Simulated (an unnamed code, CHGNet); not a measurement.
For CsCl-type AuZn (cubic form, which distorts at low temperature), the machine-learned potential CHGNet 0.3.0 (trained on PBE and PBE+U data) gives:

| Property | Result |
|---|---|
| equilibrium lattice constant a | 3.194 Å |
| TO(Γ) frequency | 69 cm⁻¹ |
| enthalpy of formation | -0.263 eV/atom |

What does r²SCAN in the unnamed code (PAW) give for the same quantities?


- lattice constant a: 3.149 Å (shrinks by 1.4 %)
- zone-centre TO phonon frequency: 136 cm⁻¹ (increases by 97 %)
- formation enthalpy: -0.220 eV/atom (moves by +0.043 eV/atom)

For comparison: formation enthalpy -0.235 eV/atom (measured, temperature not stated, not corrected to a static lattice; as tabulated in Nepal et al. (2020), arXiv:2007.11150).

Changes are worked out from the printed values.

Unless a cell is named, each level is at its own relaxed cell (CHGNet 0.3.0 16.30, r²SCAN 15.61 Å³/atom).

Levels without +SOC leave out spin–orbit coupling, which shifts energies and cells of such heavy elements.

Caveats: symmetry holds the cubic cell at both levels. CHGNet 0.3.0 makes it dynamically unstable, with imaginary modes at M, while r²SCAN gives no imaginary modes at Γ, X, M and R, the points sampled. The unnamed code's density-functional and Hartree–Fock values are scalar-relativistic unless marked +SOC, with PAW data made under PBE.

The unnamed code is a quantum-chemistry and plane-wave program.
